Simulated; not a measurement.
Start from InAs in the zinc blende structure (space group F-43m, No. 216; a = 6.026 Å). Axes: x, y, z lie along the cube axes.

Method: Kohn–Sham DFT with the LDA functional, run with PAW and 420 eV plane waves, scalar-relativistic without spin-orbit coupling. At this level unstrained InAs wrongly comes out gapless, with the s-like Γ level below the p-like valence-band top; real InAs is a semiconductor with the s-like level above.

Before the change:

- Volume per atom = 27.35 Å³

It is then changed as follows: biaxial strain +1.25 %, plane normal [111], relaxed out of plane (Cartesian); in-plane vectors clamped, the third vector and the atoms free.

### Question
Estimate the effect on the volume per atom.

### Answer
The volume per atom goes up by 0.47 Å³ to 27.82 Å³.

### Question
What is the valley order after the change, at this level of theory?

### Answer
The valley order (the lowest conduction-band minima on the path, energy above the VBM, named in the base's zone) is Γ 0.03 eV; L along [111] 0.55 eV; L along [1-1-1] 0.77 eV; X along [001] 1.36 eV. The Γ entry is a p-like level split from the valence-band top by the strain, not the s-like conduction valley of real InAs, which LDA puts among the filled bands here.

### Question
Estimate the effect on the energy relative to the base.

### Answer
The energy increases by 3.2 meV/atom.

Stability against distortions was not tested. All final runs are without spin polarisation.
